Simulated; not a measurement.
Structure of amorphous Hf30O62 on silicon (001) (periodic cell): Atoms 1 to 64 are the crystal's; the lateral cell is the crystal's, and c was relaxed.

```
CELL_PARAMETERS angstrom
     10.94000     0.00000     0.00000
      0.00000    10.94000     0.00000
      0.00000     0.00000    21.91177
ATOMIC_POSITIONS crystal
  Si 0.03615 0.96002 0.01810
  Si 0.19715 0.29875 0.01239
  Si 0.04419 0.46921 0.01897
  Si 0.20572 0.80315 0.01367
  Si 0.49484 0.04047 0.01008
  Si 0.76441 0.23724 0.01613
  Si 0.48833 0.49852 0.00623
  Si 0.77114 0.73549 0.00222
  Si 0.12267 0.12972 0.07312
  Si 0.36584 0.37935 0.07199
  Si 0.12830 0.63505 0.07534
  Si 0.37611 0.89187 0.06620
  Si 0.62381 0.13716 0.08058
  Si 0.87998 0.38052 0.07311
  Si 0.62421 0.62745 0.06878
  Si 0.87715 0.86553 0.07418
  Si 0.99437 0.24710 0.13701
  Si 0.25629 0.01093 0.13472
  Si 0.99739 0.74577 0.13925
  Si 0.25430 0.50919 0.13606
  Si 0.49496 0.26089 0.13777
  Si 0.74837 0.99698 0.13473
  Si 0.50021 0.76007 0.12942
  Si 0.74795 0.50204 0.13340
  Si 0.12551 0.37982 0.19551
  Si 0.38201 0.12769 0.19993
  Si 0.13038 0.87731 0.19529
  Si 0.38181 0.63242 0.19609
  Si 0.62618 0.37825 0.19869
  Si 0.87060 0.12229 0.19845
  Si 0.62222 0.87671 0.19773
  Si 0.87222 0.61959 0.19854
  Si 0.00187 0.99936 0.25707
  Si 0.25633 0.25700 0.25718
  Si 0.99746 0.49685 0.26062
  Si 0.25645 0.75389 0.25991
  Si 0.50352 0.00163 0.26457
  Si 0.74623 0.24572 0.26230
  Si 0.50409 0.50581 0.25904
  Si 0.74607 0.74491 0.25802
  Si 0.13022 0.12819 0.31479
  Si 0.38311 0.37879 0.32135
  Si 0.12616 0.62581 0.31942
  Si 0.38152 0.87327 0.32707
  Si 0.62624 0.12367 0.33049
  Si 0.87496 0.36992 0.32341
  Si 0.62782 0.62148 0.32386
  Si 0.87392 0.87092 0.31671
  Si 0.00839 0.24514 0.37969
  Si 0.24968 0.00747 0.38036
  Si 0.00667 0.75956 0.38059
  Si 0.24778 0.49786 0.38019
  Si 0.50866 0.26330 0.39108
  Si 0.75779 0.98600 0.38615
  Si 0.50777 0.74129 0.38963
  Si 0.74793 0.49138 0.38670
  Si 0.14305 0.35665 0.44347
  Si 0.35142 0.15333 0.44074
  Si 0.08498 0.92647 0.43894
  Si 0.35920 0.62710 0.44447
  Si 0.63335 0.38031 0.46472
  Si 0.92711 0.07655 0.43195
  Si 0.65890 0.83928 0.45200
  Si 0.87316 0.63537 0.43620
  Hf 0.49935 0.25295 0.66173
  Hf 0.14926 0.95205 0.82075
  Hf 0.37338 0.40130 0.80207
  Hf 0.06337 0.40520 0.71678
  Hf 0.80873 0.62733 0.56805
  Hf 0.43139 0.78816 0.67559
  Hf 0.28115 0.18500 0.89904
  Hf 0.73965 0.00211 0.65468
  Hf 0.25747 0.55522 0.65135
  Hf 0.03681 0.78959 0.66858
  Hf 0.71494 0.49924 0.95281
  Hf 0.15934 0.63875 0.78907
  Hf 0.01512 0.40702 0.54839
  Hf 0.21164 0.82560 0.54591
  Hf 0.65356 0.86501 0.90696
  Hf 0.28501 0.10838 0.71584
  Hf 0.55408 0.96974 0.76118
  Hf 0.49329 0.00299 0.56769
  Hf 0.76208 0.26856 0.58356
  Hf 0.98292 0.11505 0.71854
  Hf 0.51004 0.49970 0.57235
  Hf 0.01589 0.73731 0.94536
  Hf 0.33535 0.69872 0.90559
  Hf 0.06061 0.41777 0.89698
  Hf 0.59137 0.17841 0.89321
  Hf 0.63019 0.61419 0.79682
  Hf 0.86796 0.87925 0.80204
  Hf 0.97706 0.04384 0.54839
  Hf 0.94847 0.07800 0.91022
  Hf 0.83349 0.37057 0.81727
  O  0.13151 0.22434 0.70018
  O  0.03762 0.47388 0.80395
  O  0.86379 0.46543 0.89698
  O  0.24031 0.46084 0.73716
  O  0.73795 0.28017 0.49487
  O  0.59422 0.12048 0.71388
  O  0.21868 0.33971 0.85988
  O  0.38468 0.94707 0.72329
  O  0.73833 0.76539 0.83625
  O  0.89028 0.72419 0.62997
  O  0.02578 0.78556 0.76837
  O  0.23780 0.79769 0.83620
  O  0.96599 0.23252 0.55938
  O  0.92592 0.29228 0.74591
  O  0.41221 0.63868 0.62221
  O  0.54550 0.76243 0.74796
  O  0.68248 0.29999 0.95800
  O  0.79732 0.98250 0.87871
  O  0.59483 0.89854 0.51225
  O  0.70274 0.25365 0.83443
  O  0.61056 0.01092 0.96164
  O  0.93803 0.57007 0.49954
  O  0.97132 0.04725 0.80559
  O  0.14034 0.06147 0.89999
  O  0.82487 0.97751 0.57199
  O  0.11936 0.43056 0.61988
  O  0.27106 0.73319 0.47504
  O  0.91998 0.94287 0.69058
  O  0.62465 0.13245 0.59608
  O  0.51119 0.48958 0.76765
  O  0.62486 0.55501 0.88358
  O  0.40872 0.54366 0.50131
  O  0.06873 0.59639 0.70171
  O  0.38822 0.40730 0.62822
  O  0.77041 0.72957 0.47846
  O  0.13918 0.99110 0.72593
  O  0.85021 0.44677 0.59006
  O  0.84010 0.16191 0.65748
  O  0.99972 0.86250 0.87987
  O  0.38904 0.26129 0.73745
  O  0.09848 0.62004 0.88954
  O  0.38254 0.12572 0.63384
  O  0.96883 0.25994 0.87900
  O  0.40323 0.08263 0.50165
  O  0.44656 0.27316 0.86505
  O  0.62395 0.36681 0.61942
  O  0.38418 0.58665 0.97079
  O  0.49041 0.78662 0.89651
  O  0.27359 0.70497 0.71461
  O  0.35768 0.87967 0.59255
  O  0.41492 0.12510 0.95966
  O  0.28233 0.08785 0.81224
  O  0.73190 0.93659 0.74596
  O  0.76885 0.51493 0.77159
  O  0.57821 0.90391 0.64491
  O  0.55935 0.01891 0.84699
  O  0.64025 0.62215 0.58723
  O  0.85763 0.14303 0.98188
  O  0.31585 0.57228 0.83790
  O  0.15698 0.69306 0.60148
  O  0.08605 0.92345 0.59843
  O  0.24643 0.25031 0.46630
```

These are PBE, scalar-relativistic without spin-orbit coupling (plane waves to 420 eV, PAW) values and carry that method's errors.

The film was packed at random, melted and quenched by ab initio MD while the crystal's atoms were held, annealed with the faces free, and all was then relaxed with DFT. The hot cell started wider than the set density and was brought back towards it in steps. It is a model cell: composition and starting density were chosen by hand. No dispersion term was used.

Neighbours within Si-Si 2.60 Å, Si-Hf 2.89 Å, Si-O 2.12 Å, Hf-Hf 3.34 Å, Hf-O 2.86 Å, O-O 1.58 Å count as bonded. Two cations that share two anions don't count as bonded, nor two that share one unless they lie closer than Si-Si 2.38 Å, Si-Hf 2.81 Å, Hf-Hf 3.25 Å.

### Question
Which bonds join crystal and film, and how many per nm² of interface (two interfaces a cell)?

### Answer
Si-O: 15 (6.3 per nm²), Si-Hf: 8 (3.3 per nm²).

### Question
Give the coordination and bond lengths of the film's atoms.

### Answer

```json
{
 "Mean coordination of Hf by anions": "5.53 (1 with 2, 2 with 3, 2 with 4, 7 with 5, 12 with 6, 5 with 7, 1 with 8); 8 close contacts or bonds to cations besides",
 "Mean coordination of O": "2.92 (16 with 2, 35 with 3, 11 with 4)",
 "Mean Hf-O bond": "2.138 Å (spread 0.155 Å, 166 counted)",
 "Bond angle at Hf": "mean 102.5°, spread 28.9°",
 "Bond angle at O": "mean 116.5°, spread 21.8°"
}
```

### Question
How many Si atoms have 0, 1, 2, 3 and 4 or more oxygen neighbours?

### Answer
0: 55, 1: 3, 2: 6.
